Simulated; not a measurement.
**Response to strain in BeSe**

Start from BeSe in the zinc blende structure (space group F-43m, No. 216).

```
BeSe
1.0
    0.00000     2.58878     2.58878
    2.58878     0.00000     2.58878
    2.58878     2.58878     0.00000
Be Se
1 1
Direct
  0.00000   0.00000   0.00000
  0.25000   0.25000   0.25000
```

Cartesian axes are those of the cell as printed.

Strains are applied to the cell and any free atomic positions relax; under biaxial strain the out-of-plane vector relaxes too.

Calculations: PBE, no SOC.

```tsv
biaxial strain, plane normal [001], relaxed out of plane (%)	out-of-plane strain (%)
-3	2.26
-2.5	1.89
-2	1.52
-1.5	1.15
-1	?
-0.5	0.39
0	0.00
```

### Question
Fit ε⊥ = −νε + γε² (strains in %) to the rows shown and predict the withheld row.

### Answer
Least squares on the printed values gives ν = 0.78 (the biaxial Poisson response) and γ = -0.009 (largest residual 0.00 %); this predicts 0.77 %, and the run gives 0.77 %, in agreement.

Whether these cells are dynamically stable was not tested.
